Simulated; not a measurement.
NbCl₅ (C2/m, No. 12), treated with r²SCAN+rVV10 (plane waves, PAW).

Numerical settings: plane-wave cutoff 560 eV, 4×4×6 k mesh (along the axes of the cell as run), Fermi–Dirac smearing 0.01 eV, no spin polarisation, scalar-relativistic PAW data made under PBE.

Computed at the level's own relaxed cell.

**Question.** Give the computed band gap, smallest direct gap on the k points sampled and Γ–Γ gap.

**Answer.** 
- band gap = 2.45 eV
- smallest direct gap on the k points sampled = 2.47 eV
- Γ–Γ gap = 2.48 eV

Note: the cell's symmetry was held in the calculation.

Spin–orbit coupling is not included.

The computed numbers hold no vibrational or temperature effects.
